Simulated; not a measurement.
# ZnO: response to strain

Base system: ZnO in the wurtzite structure (space group P6_3mc, No. 186).

ZnO is modelled in the hexagonal space group P6₃mc (No. 186), the wurtzite structure, Pearson symbol hP4. Cell: a = b = 3.2300 Å, c = 5.2144 Å, α = β = 90.00°, γ = 120.00°. Zn on 2b is surrounded by 4 O at 1.969–1.976 Å (tetrahedral). O on 2b sees 4 Zn at 1.969–1.976 Å (tetrahedral). (Neighbours: up to the widest gap in distance over summed covalent radii, below 1.35, at either atom; cation-cation and far metal-metal contacts left out.)

Strains are applied to the cell and any free atomic positions relax.

Method: PBEsol, PAW, cutoff 420 eV, no spin-orbit coupling.

Notes on the quantities. energy relative to the base: free energy F.

```tsv
isotropic strain (%)	energy relative to the base (meV/atom)
0	0.0
0.6	1.7
1.2	6.6
1.8	?
2.4	25.4
3	38.9
```

Task: Fit ΔE = Aε² + Bε³ (ε in %) to the rows shown and predict the withheld row.

Result: Least squares on the printed values gives A = 4.76 and B = -0.15 meV/atom (largest residual 0.0 meV/atom); this predicts 14.6 meV/atom, and the run gives 14.6 meV/atom, in agreement.

No phonon test of stability was made.
